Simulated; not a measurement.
## Point defect Ga_Sn in rutile SnO2

The numbers are results of PBE, PAW (plane waves to 420 eV), not measurements. The supercell holds 72 host sites (2×2×3 repeats of the unit cell), with a 2×2×2 shifted k-point sampling for the final energies. Site at the start: the Sn site. Charged cells carry a point-charge image correction with potential alignment at far atoms. Dielectric constants: PBE linear response of the host. Host gap at this level: 0.68 eV. Finite-size and sampling errors can reach tenths of an eV here. The semilocal functional narrows the gap, so deep levels can fall outside it. Spin–orbit coupling is left out. Each state is the lowest found from its start.

Formation energies E_f are given with the Fermi level at the valence-band maximum. Chemical conditions: O-rich (Δμ(Sn) = -4.88 eV, Δμ(Ga) = -4.56 eV, bounded by beta Ga2O3; only phases computed here count, gases as isolated molecules at 0 K); Sn-rich (Δμ(Sn) = -0.25 eV, Δμ(Ga) = -1.09 eV, bounded by litharge SnO, beta Ga2O3; only phases computed here count, gases as isolated molecules at 0 K). Reference phases: Ga: alpha gallium, Sn: beta tin.

```csv
charge,moment (μB),largest move off a lattice site (Å),image correction with alignment (eV),"E_f, O-rich (eV)","E_f, Sn-rich (eV)"
+1*,not spin-polarised,0.06,–,–,–
0*,1.0,0.06,–,–,–
−1,not spin-polarised,0.05,0.30,1.37,2.53
```

* At this level the carrier isn't localised at the defect: at charge +1 holes occupy the valence band; at charge 0 holes occupy the valence band. Such a state is shallow or no state of the defect, and this cell gives it no level.

Flagged in the runs: a host whose relaxation on this sampling wasn't shown to rest, a strain field that reaches the edge of the cell.

All states together cost about 120 core-minutes (a rough figure).
